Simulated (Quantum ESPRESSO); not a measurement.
Quantum ESPRESSO is run on Zn2PO5 (P-1, 16 atoms in the cell), and the run fails. The aim is a self-consistent single point with DFT, PBEsol, plane waves, GBRV 1.5 ultrasoft (PBESOL) pseudopotentials.

Cell that was meant: a = 5.5993 Å, b = 5.7603 Å, c = 6.5626 Å, α = 76.42°, β = 77.77°, γ = 87.18°.

Part of the input:

```fortran
   occupations = 'smearing'
   smearing = 'fermi-dirac'
   degauss = 0.0073499
   nbnd = 73
/
&electrons
   conv_thr = 1.0d-9
```

Output, abridged:

```
 %%%%%%%%%%%%%%%%%%%%%%%%%%%%%%%%%%%%%%%%%%%%%%%%%%%%%%%%%%%%%%%%%%%%%%%%%%%%%%
     Error in routine setup (1):
     too few bands
 %%%%%%%%%%%%%%%%%%%%%%%%%%%%%%%%%%%%%%%%%%%%%%%%%%%%%%%%%%%%%%%%%%%%%%%%%%%%%%

     stopping ...
```

Task: From the messages shown, name the fault and mend the input.

Result: The fault is too few bands; here the program stops on it instead of giving results. To fix it, raise the band count or leave it to the default. The program stopped before any SCF iteration.

An input that runs soundly differs in these lines (not the only fix; some lines may just follow from the change or write a value another way):
```diff
-   nbnd = 73
```

With that input, the run converged in 17 iterations: free energy E − TS -29913.9040 eV; Fermi level (on the code's own zero) 4.85 eV; pressure -5.33 GPa; largest force (vector length) 0.641 eV/Å (DFT, PBEsol, plane waves, GBRV 1.5 ultrasoft (PBESOL) pseudopotentials).

On the sound input: the starting cell comes from a database of computed structures (which also holds hypothetical and non-ambient phases and stackings), without a prior relaxation at this level. With a pressure of about -5 GPa the cell is away from its equilibrium volume at this level. The run gives no clean gap (levels at the Fermi energy touch, overlap or are partly filled at this smearing), which alone does not show that the compound is a metal. With Zn²⁺, P⁵⁺ and O²⁻ the formula is one electron short per formula unit; the cell resembles the mineral tarbuttite, Zn2PO4(OH), without its hydrogen. The run is not spin-polarised, and a magnetic state, not tried here, may lie lower. Without a gap this mesh is coarse (it stands for a supercell whose shortest vector is 17 Å).
